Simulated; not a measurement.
Starting structure for a constructed model of the (100) surface of fcc Cu, a pseudomorphic layer of Sn in the host's stacking (bottom of the slab: a bare face, its two planes held).

```
CELL_PARAMETERS angstrom
      2.56680     0.00000     0.00000
      0.00000     2.56680     0.00000
      0.00000     0.00000    27.50000
ATOMIC_POSITIONS crystal
  Cu 0.50000 0.50000 0.29552
  Cu 0.00000 0.00000 0.36152
  Cu 0.50000 0.50000 0.42752
  Cu 0.00000 0.00000 0.49352
  Cu 0.50000 0.50000 0.55952
  Cu 0.00000 0.00000 0.62552
  Sn 0.50000 0.50000 0.70448
```

The numbers are results of PBE (plane waves to 420 eV, PAW), not measurements.

Model: 7-atom slab, 11.2 Å thick at the start, 15x15x1 mesh, Fermi-Dirac 0.1 eV, dipole correction, 2 atoms held, the rest relaxed; start symmetry kept, larger cells not searched; no spin, no spin-orbit, no U. Held atoms (counted from 1): 1, 2.

**Question.** Which atoms move most when this structure relaxes, how far, and what energy is gained?

**Answer.** the energy falls by 0.039 eV. It is one candidate, not shown to be the stable structure of the face. Moves over a fifth of the largest (Å, atoms counted from 1):

| atom | Δx | Δy | Δz |
|---|---|---|---|
| Sn7 | 0.00 | 0.00 | 0.18 |

Path of the relaxation:

| step | E − E_final (eV) | largest force component (eV/Å) |
|---|---|---|
| 1 | 0.039 | 0.511 |
| 2 | 0.000 | 0.052 |
| 3 | 0.000 | 0.008 |
